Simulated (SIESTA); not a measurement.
# Short convergence ladders for a (100) slab of Y2In (cut from a parent of space group no. 194; 6 atoms in the cell)

```
InY2
1.0
    5.37801     0.00000     0.00000
    0.00000     6.75005     0.00000
    0.00000     0.00000    17.10501
Y In
4 2
Direct
  0.75000   0.00000   0.50000
  0.75000   0.50000   0.50000
  0.25000   0.75000   0.59076
  0.25000   0.25000   0.40924
  0.25000   0.25000   0.59076
  0.25000   0.75000   0.40924
```

Base method: GGA PBEsol, numerical atomic orbitals DZP, PseudoDojo PBEsol standard norm-conserving potentials (rewritten from UPF to PSML) (SIESTA).

Base settings: XC.functional = GGA; XC.authors = PBEsol; potentials = PseudoDojo PBEsol standard; PAO.BasisSize = DZP; PAO.EnergyShift = 0.005 Ry; MeshCutoff = 400 Ry; kgrid.MonkhorstPack = 3 3 1; OccupationFunction = MP; OccupationMPOrder = 0; ElectronicTemperature = 0.1 eV.

Core times come from one kind of shared machine, to one figure; runs under 30 s give none. Ratios within about a factor of two can be noise, so the vacuum and k-point ladders show no trend in cost.

**The vacuum**

The mesh stays at the base's, so the ladder's end is converged at best in this setting alone.

Only quantities that move along the ladder and can be compared are tabulated; forces are left out, as grid noise moves with the cell. All steps have one k-point across the slab, so at 3 and 5 Å, where neighbouring slabs interact, the differences also hold the error of that coarse sampling.

```csv
vacuum between outermost atoms (Å),free energy less the last step's (meV/atom),core time / last (rough)
3.0,-62.65,2
5.0,-40.74,1
14.0,0.03,1
30.0,0.00,1
```

Smallest vacuum between outermost atoms (Å) that holds the free energy within 5 meV/atom of the last step, with all finer ones: 14.0; the step before is off by 41 meV/atom.

**The k-point mesh**

Only quantities that move along the ladder and can be compared are tabulated.

```csv
kgrid.MonkhorstPack,free energy less the last step's (meV/atom),largest difference of a force vector from the last step's (eV/Å),core time / last (rough)
1 1 1,140.55,0.628,1
2 2 1,61.58,0.227,0.6
3 3 1,0.62,0.034,1
16 13 1,0.00,0.000,1
```

Coarsest kgrid.MonkhorstPack that holds the forces within 0.02 eV/Å: not settled: the last two steps still differ by 0.034 eV/Å, over half the tolerance, so the ladder does not show it.

Coarsest kgrid.MonkhorstPack that holds the free energy within 2 meV/atom of the last step, with all finer ones: 3 3 1; the step before is off by 62 meV/atom.

**The cutoff of the real-space grid**

The mesh stays at the base's, so the ladder's end is converged at best in this setting alone.

Only quantities that move along the ladder and can be compared are tabulated.

| MeshCutoff | free energy less the last step's (meV/atom) | core time / last (rough) |
|---|---|---|
| 200 Ry (213 Ry used) | -1.98 | 0.1 |
| 280 Ry (306 Ry used) | -0.59 | 0.2 |
| 400 Ry (441 Ry used) | -0.12 | 0.7 |
| 600 Ry (607 Ry used) | 0.00 | 1 |

Coarsest MeshCutoff that holds the free energy within 0.5 meV/atom of the last step, with all finer ones: 400 Ry (441 Ry used); the step before is off by 0.59 meV/atom.

On the base run: the starting cell comes from a database of computed structures (which also holds hypothetical and non-ambient phases and stackings), without a prior relaxation at this level. The slab is cut from that crystal, and its faces are unrelaxed. Its lattice was rescaled by up to half a per cent. Values carry the incompleteness of an atom-centred basis. Without a gap this mesh is coarse (it stands for a supercell whose shortest in-plane vector is 16 Å).
